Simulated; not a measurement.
Step 1 of the relaxation of H on the O site in beta Ga2O3, charge +1: positions (Å) and forces (eV/Å). The numbers are results of PBE, PAW (plane waves to 420 eV), not measurements. 2×2×2 shifted k-points, no spin polarisation. The relaxation began from host sites, with small random moves. Other starts of this defect can end lower.

```
120
Lattice="12.4550 0.0000 0.0019 0.0000 9.2503 0.0000 -2.7845 0.0000 11.4200" Properties=species:S:1:pos:R:3:forces:R:3 pbc="T T T"
Ga    -0.0041     0.0243     4.4859   -0.7350   -0.0188    1.3822
Ga     1.4931     1.5020     1.7834    1.1092    1.6796   -1.3253
Ga     3.2668     0.0075     3.9671    2.4770   -0.7926   -0.2694
Ga     4.8204     1.5459     1.1651    0.6367    0.0518   -0.5091
Ga     6.2422     1.5430     4.5477    0.1017   -0.0870   -0.3045
Ga     7.7665     0.0083     1.7979   -0.0676   -0.0594   -0.0081
Ga     9.5271     1.5412     3.9266   -0.8642   -0.1418   -0.0769
Ga    11.0461     0.0487     1.1391   -1.4440   -1.6387    0.2911
O     -1.0431     1.5565     4.2363    1.6102   -0.0386   -0.0594
O      1.9390    -0.0244     0.6255   -0.5133    0.1357    0.9650
H      1.3313    -0.0347     3.2074   -0.5043    0.1601    0.5990
O      3.4613     1.5513     2.4290   -1.7039   -0.4564    1.3482
O      2.9611     1.4857     5.0682   -0.4413    0.5154   -0.0824
O      5.8122     0.0019     1.4646    0.0466    0.1192    0.0433
O      5.2861    -0.0406     4.2422   -1.2276    1.1052   -0.1598
O      8.1102     1.5504     0.6265    0.0451   -0.0949   -0.0740
O      7.6125     1.5364     3.2231   -0.1328    0.0689    0.0643
O      9.6839    -0.0056     2.4961    0.4374    0.0720   -0.2673
O      9.1752    -0.0078     5.0912    0.0765    0.0141   -0.0049
O     12.0500     1.4820     1.4617    0.9575    1.4599    0.5017
Ga    -1.3863    -0.0011    10.2532    0.0490   -0.1211   -0.6403
Ga     0.1471     1.5485     7.5096   -0.1722    0.2566    0.1325
Ga     1.9043     0.0001     9.6355    0.1818    0.0008   -0.0254
Ga     3.4346     1.5364     6.8883    0.1140    0.1717    0.4588
Ga     4.8416     1.5371    10.2453    0.0847    0.1467    0.0894
Ga     6.3769    -0.0031     7.4983    0.0114    0.0285    0.0205
Ga     8.1338     1.5441     9.6190   -0.2033    0.0098   -0.2100
Ga     9.6604     0.0078     6.8871   -0.0591   -0.2103   -0.0502
O     -2.3692     1.5391     9.9529   -0.0655   -0.0417    0.1836
O      0.4598     0.0504     6.3388    0.1248   -0.5890   -1.1102
O     -0.0135    -0.0066     8.9389   -0.0586    0.0249    0.0520
O      2.0728     1.5418     8.1932   -0.1132   -0.0122   -0.0559
O      1.5574     1.5448    10.7888   -0.0986   -0.0472    0.0699
O      4.4208     0.0047     7.1757    0.1301   -0.0643   -0.0628
O      3.8556     0.0017     9.9618   -0.2257   -0.1449   -0.0781
O      6.7171     1.5459     6.3271    0.0055   -0.0948    0.2832
O      6.2134     1.5406     8.9427    0.0617    0.0184   -0.1265
O      8.2842     0.0030     8.1989    0.1888    0.0125    0.0552
O      7.7825     0.0071    10.8022    0.0098    0.0825   -0.3979
O     10.6521     1.5480     7.1725    0.1857   -0.1613    0.1202
Ga     0.0322     3.1236     4.4976   -1.2530   -0.6058    1.7796
Ga     1.5386     4.6299     1.7868    0.3003   -0.0140   -0.2677
Ga     3.2491     3.0911     3.9500    1.0076    0.1781   -0.4281
Ga     4.8138     4.6256     1.1766    0.1406   -0.0263   -0.0145
Ga     6.2436     4.6226     4.5308    0.0612    0.1327    0.1591
Ga     7.7647     3.0819     1.7864   -0.1409    0.0442    0.0309
Ga     9.5212     4.6201     3.9119   -0.3384   -0.0102    0.1567
Ga    11.0448     3.0849     1.1664   -0.2263    0.1578    0.1763
O     -0.9911     4.6264     4.2373    0.0046    0.2118   -0.1288
O      1.8900     3.0766     0.6230   -0.2849   -0.2554    0.5246
O      1.3496     3.0812     3.2758    0.9811   -0.5951   -1.2684
O      3.4500     4.6225     2.4925   -0.3734   -0.0925    0.1114
O      2.9477     4.6327     5.0837   -0.2623   -0.1599    0.1496
O      5.8187     3.0920     1.4651   -0.1108   -0.2072    0.0316
O      5.2418     3.0890     4.2522   -0.5546   -0.3225   -0.0948
O      8.1044     4.6263     0.6196    0.1235    0.0065    0.2451
O      7.6100     4.6223     3.2167    0.0121    0.0395    0.0348
O      9.6765     3.0804     2.4890    0.4671    0.0209   -0.2086
O      9.1818     3.0757     5.0914    0.0343    0.1189   -0.1268
O     12.0533     4.6325     1.4680    0.1929   -0.3796    0.1354
Ga    -1.3847     3.0832    10.2550    0.1889    0.1000   -0.4047
Ga     0.1508     4.6225     7.5100   -0.1944   -0.1377    0.0071
Ga     1.8977     3.0841     9.6236    0.2227    0.0594    0.0672
Ga     3.4306     4.6205     6.8753    0.1426    0.0956    0.5116
Ga     4.8494     4.6206    10.2566   -0.0270   -0.0470   -0.3053
Ga     6.3806     3.0849     7.5073    0.0478    0.0642   -0.0149
Ga     8.1383     4.6284     9.6346   -0.2464    0.0958   -0.3039
Ga     9.6604     3.0753     6.8863   -0.1127    0.2081   -0.0710
O     -2.3844     4.6231     9.9599    0.1563   -0.0283    0.0848
O      0.4940     3.0749     6.3317   -0.0133    0.1808   -0.5665
O     -0.0112     3.0854     8.9246   -0.1828   -0.0427    0.2056
O      2.0602     4.6325     8.1971    0.1016   -0.0404   -0.1498
O      1.5530     4.6221    10.8034   -0.1031    0.0271   -0.0954
O      4.4373     3.0830     7.1780   -0.3992   -0.1427   -0.2469
O      3.8457     3.0765     9.9510   -0.0366    0.1179   -0.0080
O      6.7231     4.6173     6.3321   -0.0405    0.0951   -0.0763
O      6.2181     4.6299     8.9282   -0.0548   -0.0806    0.1458
O      8.2918     3.0795     8.1911    0.0392   -0.0448    0.2561
O      7.7813     3.0879    10.8042    0.1658   -0.1905    0.0694
O     10.6518     4.6172     7.1790    0.1756    0.1306    0.0053
Ga    -0.0331     6.1649     4.5762    0.5303   -0.1167   -0.4471
Ga     1.4949     7.6932     1.7541    0.5244   -1.3920   -0.9346
Ga     3.2557     6.1779     3.9573    0.8688   -0.1309   -0.3045
Ga     4.8229     7.7174     1.1717    0.3358   -0.1603   -0.0118
Ga     6.2387     7.7108     4.5305    0.5928   -0.7800    0.2717
Ga     7.7717     6.1718     1.7956   -0.1895    0.0159   -0.1085
Ga     9.5206     7.7023     3.9140   -0.5052    0.1358    0.0429
Ga    11.0449     6.1594     1.1760   -0.5055   -0.0800   -0.3171
O     -1.0024     7.7035     4.3016    0.6210    0.6027   -0.4555
O      1.8780     6.1714     0.6192    0.0224    0.0345    0.0570
O      1.4243     6.1889     3.1920   -1.1627    0.3513    0.6761
O      3.4406     7.7658     2.4939   -0.9379    0.3572    0.5903
O      2.9283     7.7106     5.1427   -0.4887    0.3625   -1.3968
O      5.8167     6.1588     1.4676   -0.1970    0.3230    0.0498
O      5.2354     6.1655     4.2512   -0.3740    0.0686   -0.0781
O      8.1067     7.7156     0.6272    0.0130   -0.0196   -0.0152
O      7.6134     7.7117     3.2218   -0.0308   -0.1207   -0.0025
O      9.6854     6.1715     2.4814    0.1738   -0.0658    0.1629
O      9.1805     6.1642     5.0965    0.1046   -0.0390   -0.3632
O     12.0115     7.7135     1.4205    0.9132    0.5411    0.5652
Ga    -1.3778     6.1582    10.2501   -0.0226    0.0895   -0.4486
Ga     0.1524     7.7054     7.5071   -0.2248    0.1476    0.0782
Ga     1.8985     6.1639     9.6304    0.2762   -0.0242    0.1058
Ga     3.4321     7.7139     6.8898    0.3704   -0.2098    1.0083
Ga     4.8564     7.7103    10.2453   -0.1035   -0.1482    0.1047
Ga     6.3649     6.1722     7.5035    0.1964   -0.1848    0.0060
Ga     8.1413     7.7126     9.6251   -0.2556   -0.1436   -0.1431
Ga     9.6493     6.1632     6.8862    0.0246   -0.0638    0.1189
O     -2.3788     7.7086     9.9453    0.1923   -0.0047    0.2009
O      0.4832     6.1660     6.3318    0.1889    0.0350    0.1237
O     -0.0082     6.1609     8.9305   -0.1391    0.0643    0.0882
O      2.0715     7.7148     8.1999   -0.1884   -0.0086   -0.0415
O      1.5574     7.7109    10.8058   -0.1167   -0.0488   -0.1083
O      4.4360     6.1627     7.1741   -0.3675    0.0945   -0.1328
O      3.8538     6.1593     9.9578   -0.1253    0.1815   -0.0423
O      6.7154     7.7015     6.3385   -0.0237    0.0811   -0.1029
O      6.2180     7.7141     8.9387    0.0402    0.0062   -0.0598
O      8.2901     6.1616     8.1922    0.0196    0.0658    0.1959
O      7.7780     6.1632    10.7982    0.1324    0.0794    0.1290
O     10.6528     7.7025     7.1718    0.1914    0.1226    0.0696
```

The cell's energy here lies 1.57 eV above the relaxed end, reached after 7 steps.
